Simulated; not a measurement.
Start of a relaxation of (CdSe)6/(CdTe)6 zinc blende (001) superlattice on CdSe +1.0% (CdSe held in this type, which need not be the stable form):

```
CELL_PARAMETERS angstrom
      4.42548     0.00000     0.00000
      0.00000     4.42548     0.00000
      0.00000     0.00000    38.99459
ATOMIC_POSITIONS crystal
  Cd 0.00000 0.00000 0.00000
  Se 0.50000 0.00000 0.03944
  Cd 0.50000 0.50000 0.07888
  Se 0.00000 0.50000 0.11831
  Cd 0.00000 0.00000 0.15775
  Se 0.50000 0.00000 0.19719
  Cd 0.50000 0.50000 0.23663
  Se 0.00000 0.50000 0.27606
  Cd 0.00000 0.00000 0.31550
  Se 0.50000 0.00000 0.35494
  Cd 0.50000 0.50000 0.39438
  Se 0.00000 0.50000 0.43382
  Cd 0.00000 0.00000 0.47325
  Te 0.50000 0.00000 0.51715
  Cd 0.50000 0.50000 0.56105
  Te 0.00000 0.50000 0.60494
  Cd 0.00000 0.00000 0.64884
  Te 0.50000 0.00000 0.69273
  Cd 0.50000 0.50000 0.73663
  Te 0.00000 0.50000 0.78052
  Cd 0.00000 0.00000 0.82442
  Te 0.50000 0.00000 0.86831
  Cd 0.50000 0.50000 0.91221
  Te 0.00000 0.50000 0.95610
```

The numbers are results of PBE (plane waves to 420 eV, PAW), not measurements. Spin–orbit coupling is left out. Its k-point mesh 6×6×1, Fermi–Dirac width 0.01 eV.

Held fixed: cell quantities a, b, angles; free forces relaxed under 0.02 eV/Å.

Q: What does it relax into, and how much energy is released?

A: The energy falls by 0.079 eV, and the end has space group P-4m2, which the start had and the run cannot lower.

```
CELL_PARAMETERS angstrom
      4.42548     0.00000     0.00000
      0.00000     4.42548     0.00000
      0.00000     0.00000    39.54315
ATOMIC_POSITIONS crystal
  Cd 0.00000 0.00000 0.00455
  Se 0.50000 0.00000 0.04347
  Cd 0.50000 0.50000 0.08233
  Se 0.00000 0.50000 0.12098
  Cd 0.00000 0.00000 0.15958
  Se 0.50000 0.00000 0.19811
  Cd 0.50000 0.50000 0.23663
  Se 0.00000 0.50000 0.27514
  Cd 0.00000 0.00000 0.31368
  Se 0.50000 0.00000 0.35227
  Cd 0.50000 0.50000 0.39092
  Se 0.00000 0.50000 0.42978
  Cd 0.00000 0.00000 0.46870
  Te 0.50000 0.00000 0.51333
  Cd 0.50000 0.50000 0.55789
  Te 0.00000 0.50000 0.60256
  Cd 0.00000 0.00000 0.64724
  Te 0.50000 0.00000 0.69193
  Cd 0.50000 0.50000 0.73663
  Te 0.00000 0.50000 0.78132
  Cd 0.00000 0.00000 0.82601
  Te 0.50000 0.00000 0.87069
  Cd 0.50000 0.50000 0.91536
  Te 0.00000 0.50000 0.95992
```
